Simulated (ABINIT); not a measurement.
A series of runs on BAs (F-43m, 2 atoms in the cell)

```
CELL_PARAMETERS angstrom
      0.00000     2.43444     2.43444
      2.43444     0.00000     2.43444
      2.43444     2.43444     0.00000
ATOMIC_POSITIONS crystal
  B  0.25000 0.25000 0.25000
  As 0.00000 0.00000 0.00000
```

Base run A: PBE, norm-conserving pseudopotentials (PseudoDojo nc-sr-05 PBE standard) (ABINIT 10.0.3), self-consistent single point.

Its settings: pseudos = [B.upf, As.upf]; ecut = 84 Ry; ixc = 11; occopt = 1; ngkpt = 8 8 8; nshiftk = 1; shiftk = 0 0 0; potentials = PseudoDojo nc-sr-05 PBE standard; nband = 11; kptopt = 1; nstep = 60; tolvrs = 1e-11; diemac = 6.

The starting cell comes from a database of computed structures (which also holds hypothetical and non-ambient phases and stackings), without a prior relaxation at this level. Its lattice was rescaled by a random factor within 2.5 % of one. In the base run, with a pressure of about -5 GPa the cell is away from its equilibrium volume at this level.

ΔF is the free energy per atom less that of run A. A dash stands where there is no value to compare (another energy zero or no entropy term, no result, no spin, no clean gap, or a mesh too coarse for one). 

Runs E, F and H sample the zone with one k-point, far too few for such small cells: their shifts in energy, pressure and force come from the sampling, not from the material.

Runs:
- B: 2 x 1 x 1 supercell, mesh divided to match; nband: 11 → 20; ngkpt: 8 8 8 → 4 8 8
- C: 1 x 2 x 1 supercell, mesh divided to match; nband: 11 → 20; ngkpt: 8 8 8 → 8 4 8
- D: 1 x 1 x 2 supercell, mesh divided to match; nband: 11 → 20; ngkpt: 8 8 8 → 8 8 4
- E: 2 x 2 x 1 supercell at the zone centre alone; nband: 11 → 38; ngkpt: 8 8 8 → 1 1 1
- F: 2 x 2 x 2 supercell at the zone centre alone; nband: 11 → 74; ngkpt: 8 8 8 → 1 1 1
- G: 3 x 1 x 1 supercell, mesh divided and rounded up; nband: 11 → 29; ngkpt: 8 8 8 → 3 8 8
- H: 3 x 3 x 1 supercell at the zone centre alone; nband: 11 → 83; ngkpt: 8 8 8 → 1 1 1

| run | ΔF (meV/atom) | pressure (GPa) | largest force (eV/Å) | gap on the mesh (eV) | k-points | valence electrons |
|---|---|---|---|---|---|---|
| A | 0.00 | -4.51 | 0.000 | 1.260 | 29 | 18 |
| B | 0.00 | -4.51 | 0.000 | 1.260 | 35 | 36 |
| C | 0.00 | -4.51 | 0.000 | 1.260 | 35 | 36 |
| D | 0.00 | -4.51 | 0.000 | 1.260 | 35 | 36 |
| E | 2909.8 | 18.14 | 0.515 | – | 1 | 72 |
| F | 1386.2 | 5.99 | 0.000 | – | 1 | 144 |
| G | -0.51 | -4.51 | 0.000 | 1.260 | 57 | 54 |
| H | 1980.4 | 11.18 | 0.245 | – | 1 | 162 |

Run C against A: The free energy hardly moves (within 1 meV/atom), the pressure stays at -4.51 GPa and the gap on the mesh stays at 1.260 eV.

Run E against A: The free energy goes up by 2.91 eV/atom, the pressure goes from -4.51 to 18.14 GPa and the largest force goes from 0.000 to 0.515 eV/Å.

Run F against A: The free energy goes up by 1.39 eV/atom and the pressure goes from -4.51 to 5.99 GPa.
